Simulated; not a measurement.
Consider NbSb2 (space group C2/m, No. 12).

```xyz
6
Lattice="5.1141 -1.8073 0.0000 5.1141 1.8073 0.0000 -4.1585 0.0000 7.1955" Properties=species:S:1:pos:R:3 pbc="T T T"
Nb     5.3094     0.0000     5.8302
Nb     0.7603     0.0000     1.3653
Sb     2.3970     0.0000     6.3820
Sb     3.6727     0.0000     0.8135
Sb    -0.7075     0.0000     3.8528
Sb     6.7772     0.0000     3.3426
```

Cartesian axes are those of the cell as printed.

Computed with PBEsol/PAW, no SOC.

Before the change:

The shortest interatomic distance comes out as 2.791 Å.

One thing is altered: tensor shear ε_xy = +1.78 % (engineering shear γ = 0.0356), atoms relaxed at fixed cell.

Problem. What does the calculation give for the energy relative to the base after the change?

Solution. The energy goes up by 5.8 meV/atom.

Problem. What happens to the shortest interatomic distance?

Solution. The shortest interatomic distance hardly moves (2.791 Å against 2.793 Å).

Problem. What does the calculation give for the largest internal atomic displacement after the change?

Solution. The largest internal atomic displacement amounts to 0.034 Å.

The cells carry an imposed strain or load. Stability against distortions was not tested. The final runs are not spin-polarised.
